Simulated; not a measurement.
## SrHfO3 under a change: O → C

Take SrHfO₃ in the cubic perovskite structure (space group Pm-3m, No. 221; a = 4.1063 Å) as the base.

The change: every O is replaced by C, then cell and atoms are relaxed.

Method: PBEsol (plane waves to 420 eV, PAW, without spin-orbit coupling), earlier PAW set. k-mesh 11×11×11 (Γ-centred); smearing 0.05 eV (Fermi–Dirac), for the changed cell.

* **Volume per atom**: 15.84 Å³ (base 13.85 Å³)
* **Density**: 6.33 g/cm³ (base 7.53 g/cm³)
* **Lattice parameter a**: 4.295 Å (base 4.106 Å)
* **Space group**: Pm-3m (No. 221) (base Pm-3m (No. 221))
* **Shortest interatomic distance**: 2.147 Å (base 2.053 Å)
* **Band gap**: zero (base 3.72 eV)

Spin-orbit coupling, missing from the scalar runs, can matter with Hf. No phonon test of stability was made. As relaxed here, SrHfC3 is a hypothetical phase, not in the database extracts checked. All final runs are without spin polarisation. Many cubic perovskites are stable only at high temperature; tilts and polar distortions were not tested. SrHfC3 has a high density of states at the Fermi level and may be magnetic at this level.

The program is a code for electronic structure.
